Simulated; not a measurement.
Partial pair distribution functions of a relaxed model of amorphous Zr20O41Sr, broadened by 0.06 Å; density 5.30 g/cm³. Method: PBE, scalar-relativistic without spin-orbit coupling (plane waves to 420 eV, PAW).

A CHGNet melt-quench gave the starting glass, which DFT then relaxed. O atoms were pushed apart under 1.9 Å during the dynamics, to hinder bonds among them. The hot cell started wider than the set density and was brought back towards it in steps. It is the lowest in DFT energy of 2 quenches. It is a model cell: composition and starting density were chosen by hand, and all elements were melted together. No dispersion term was used. Its density ended at the set value of 5.30 g/cm³. The simulated quench (nominally 450 K/ps over its main leg) is rapid and tends to freeze in more defects than a deposited or slowly cooled glass has. A cell of this size samples the disorder only roughly. The volume was held where the preparation left it and the shape relaxed, at a PBE pressure of 0.3 GPa.

```json
[
 {"r (Å)": "1.75", "g Zr-O": "0.00", "g O-Sr": "0.00", "g Zr-Zr": "0.00", "g O-O": "0.00"},
 {"r (Å)": "1.85", "g Zr-O": "0.17", "g O-Sr": "0.00", "g Zr-Zr": "0.00", "g O-O": "0.00"},
 {"r (Å)": "1.95", "g Zr-O": "2.25", "g O-Sr": "0.00", "g Zr-Zr": "0.00", "g O-O": "0.00"},
 {"r (Å)": "2.05", "g Zr-O": "6.33", "g O-Sr": "0.00", "g Zr-Zr": "0.00", "g O-O": "0.00"},
 {"r (Å)": "2.15", "g Zr-O": "6.13", "g O-Sr": "0.00", "g Zr-Zr": "0.00", "g O-O": "0.00"},
 {"r (Å)": "2.25", "g Zr-O": "3.53", "g O-Sr": "0.08", "g Zr-Zr": "0.00", "g O-O": "0.02"},
 {"r (Å)": "2.35", "g Zr-O": "1.91", "g O-Sr": "1.76", "g Zr-Zr": "0.00", "g O-O": "0.18"},
 {"r (Å)": "2.45", "g Zr-O": "0.85", "g O-Sr": "3.36", "g Zr-Zr": "0.00", "g O-O": "0.72"},
 {"r (Å)": "2.55", "g Zr-O": "0.49", "g O-Sr": "2.28", "g Zr-Zr": "0.00", "g O-O": "2.09"},
 {"r (Å)": "2.65", "g Zr-O": "0.17", "g O-Sr": "3.62", "g Zr-Zr": "0.00", "g O-O": "2.47"},
 {"r (Å)": "2.75", "g Zr-O": "0.05", "g O-Sr": "2.94", "g Zr-Zr": "0.00", "g O-O": "2.31"},
 {"r (Å)": "2.85", "g Zr-O": "0.15", "g O-Sr": "1.74", "g Zr-Zr": "0.00", "g O-O": "2.38"},
 {"r (Å)": "2.95", "g Zr-O": "0.14", "g O-Sr": "1.79", "g Zr-Zr": "0.01", "g O-O": "2.13"},
 {"r (Å)": "3.05", "g Zr-O": "0.19", "g O-Sr": "0.26", "g Zr-Zr": "0.18", "g O-O": "1.58"},
 {"r (Å)": "3.15", "g Zr-O": "0.36", "g O-Sr": "0.00", "g Zr-Zr": "0.60", "g O-O": "1.52"},
 {"r (Å)": "3.25", "g Zr-O": "0.46", "g O-Sr": "0.00", "g Zr-Zr": "2.10", "g O-O": "0.94"},
 {"r (Å)": "3.35", "g Zr-O": "0.44", "g O-Sr": "0.00", "g Zr-Zr": "3.05", "g O-O": "0.81"},
 {"r (Å)": "3.45", "g Zr-O": "0.44", "g O-Sr": "0.02", "g Zr-Zr": "2.97", "g O-O": "0.77"},
 {"r (Å)": "3.55", "g Zr-O": "0.67", "g O-Sr": "0.62", "g Zr-Zr": "3.16", "g O-O": "0.68"},
 {"r (Å)": "3.65", "g Zr-O": "0.54", "g O-Sr": "1.91", "g Zr-Zr": "3.06", "g O-O": "0.76"},
 {"r (Å)": "3.75", "g Zr-O": "0.67", "g O-Sr": "0.89", "g Zr-Zr": "2.59", "g O-O": "0.88"},
 {"r (Å)": "3.85", "g Zr-O": "0.78", "g O-Sr": "0.22", "g Zr-Zr": "2.00", "g O-O": "0.75"},
 {"r (Å)": "3.95", "g Zr-O": "0.92", "g O-Sr": "0.74", "g Zr-Zr": "1.19", "g O-O": "0.75"},
 {"r (Å)": "4.05", "g Zr-O": "1.21", "g O-Sr": "0.82", "g Zr-Zr": "0.91", "g O-O": "0.97"},
 {"r (Å)": "4.15", "g Zr-O": "1.18", "g O-Sr": "0.84", "g Zr-Zr": "0.80", "g O-O": "0.95"},
 {"r (Å)": "4.25", "g Zr-O": "1.36", "g O-Sr": "0.59", "g Zr-Zr": "0.72", "g O-O": "0.69"},
 {"r (Å)": "4.35", "g Zr-O": "1.22", "g O-Sr": "0.84", "g Zr-Zr": "0.81", "g O-O": "0.92"},
 {"r (Å)": "4.45", "g Zr-O": "1.41", "g O-Sr": "0.50", "g Zr-Zr": "0.48", "g O-O": "0.94"},
 {"r (Å)": "4.55", "g Zr-O": "1.50", "g O-Sr": "0.65", "g Zr-Zr": "0.43", "g O-O": "0.57"}
]
```

Within 2.72 Å each Zr has 6.55 O neighbours on average.
